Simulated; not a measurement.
A (0001) superlattice of 6 layers of GaN and 6 of Al0.375Ga0.625N (both in the wurtzite type), in-plane lattice that of AlN; the cell holds Ga39N48Al9 (the alloy is one fixed pattern in a 16-atom cell, repeated, and so ordered). The layers are 15.9 Å (GaN) and 15.6 Å (Al0.375Ga0.625N) thick, and the averaged potential energy of an electron has a slope of -1.4 MV/cm × e in GaN.

Level of theory: PBE (plane waves to 420 eV, PAW). No spin–orbit coupling. Its k-point mesh 5×5×1, Fermi–Dirac width 0.01 eV.

Task: What slope does periodicity ask of Al0.375Ga0.625N, and what drop builds up across GaN?

Result: The potential must return over a period, so the slope in Al0.375Ga0.625N is −(-1.4) × 15.9 / 15.6 = +1.4 MV/cm × e if the steps at the two interfaces cancel; the supercell shows +1.4. The drop across GaN is 0.22 eV.
